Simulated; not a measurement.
Density of states of AuZn (P1, 2 atoms in the cell).

```
AuZn
1.0
    3.15000     0.00000     0.00000
    0.00000     3.15000     0.00000
    0.00000     0.00000     3.15000
Zn Au
1 1
Direct
  0.51349   0.50613   0.48995
  0.98651   0.99387   0.01005
```

Level of theory: PBE (plane waves, PAW).

SCF settings: kpoints.mp_grid.grid = 8 8 8; hamiltonian.xc = pbe; hamiltonian.pseudopotentials = {kind: paw} (the program's default PAW files); scf.occupations.method = gaussian; scf.occupations.width = 0.1 eV. Keys of the DOS step: output.dos.nscf_kmesh.grid = 12 12 12.

The starting cell has typed, rounded lattice constants, without a prior relaxation at this level. Its atoms were displaced at random from the sites of space group no. 221. Spin-orbit coupling is off.

Total DOS (both spins), as means of the tabulated values in each energy bin; the zero is the program's Fermi level or highest filled level, and the curve is cut to this window:

| E (eV) | states/eV/cell |
|---|---|
| -7.75 | 12.4 |
| -7.25 | 4.93 |
| -6.75 | 1.36 |
| -6.25 | 1.26 |
| -5.75 | 3.26 |
| -5.25 | 3.81 |
| -4.75 | 3.80 |
| -4.25 | 4.13 |
| -3.75 | 2.62 |
| -3.25 | 0.81 |
| -2.75 | 0.35 |
| -2.25 | 0.58 |
| -1.75 | 0.69 |
| -1.25 | 0.62 |
| -0.75 | 0.56 |
| -0.25 | 0.51 |
| 0.25 | 0.48 |
| 0.75 | 0.43 |

Around zero the curve holds about 0.5 states/eV/cell.

Keys are those of the program.
